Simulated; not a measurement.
```yaml
crystal:
  lattice:
    - [4.07496, 0.00000, 0.00000]
    - [-2.03748, 3.52902, 0.00000]
    - [0.00000, 0.00000, 40.38115]
  atoms:
    - { symbol: Ga, position: [0.00000, 0.00000, 0.99903] }
    - { symbol: As, position: [0.00000, 0.00000, 0.06071] }
    - { symbol: Ga, position: [0.33333, 0.66667, 0.08109] }
    - { symbol: As, position: [0.33333, 0.66667, 0.14271] }
    - { symbol: Ga, position: [0.66667, 0.33333, 0.16311] }
    - { symbol: As, position: [0.66667, 0.33333, 0.22475] }
    - { symbol: Ga, position: [0.00000, 0.00000, 0.24515] }
    - { symbol: As, position: [0.00000, 0.00000, 0.30679] }
    - { symbol: Ga, position: [0.33333, 0.66667, 0.32720] }
    - { symbol: As, position: [0.33333, 0.66667, 0.38884] }
    - { symbol: Ga, position: [0.66667, 0.33333, 0.40924] }
    - { symbol: As, position: [0.66667, 0.33333, 0.47089] }
    - { symbol: Ga, position: [0.00000, 0.00000, 0.49130] }
    - { symbol: As, position: [0.00000, 0.00000, 0.55295] }
    - { symbol: Ga, position: [0.33333, 0.66667, 0.57338] }
    - { symbol: As, position: [0.33333, 0.66667, 0.63506] }
    - { symbol: Ga, position: [0.66667, 0.33333, 0.65544] }
    - { symbol: As, position: [0.66667, 0.33333, 0.71674] }
    - { symbol: In, position: [0.00000, 0.00000, 0.74332] }
    - { symbol: P, position: [0.00000, 0.00000, 0.80673] }
    - { symbol: In, position: [0.33333, 0.66667, 0.83007] }
    - { symbol: P, position: [0.33333, 0.66667, 0.89363] }
    - { symbol: In, position: [0.66667, 0.33333, 0.91700] }
    - { symbol: P, position: [0.66667, 0.33333, 0.98095] }
```

Level of theory: PBE (plane waves to 420 eV, PAW). Scalar-relativistic, without spin–orbit coupling; PBE gaps are too small against experiment. Its k-point mesh 9×9×1, Fermi–Dirac width 0.01 eV.

This cell holds two materials in layers. Name them, and give its gap.

A (111) superlattice of 9 double layers of GaAs and 3 of InP (both in the zinc blende type), in-plane lattice that of Ge; the cell holds Ga9As9In3P3.
- strain of bulk GaAs held on this lattice, in plane and along the normal: +0.30 %, then -0.15 %
- strain of bulk InP held on this lattice, in plane and along the normal: -3.31 %, then +1.92 %
- PBE gap of the superlattice over the mesh and listed points off it: under 0.05 eV, a closing that PBE's small gaps can cause
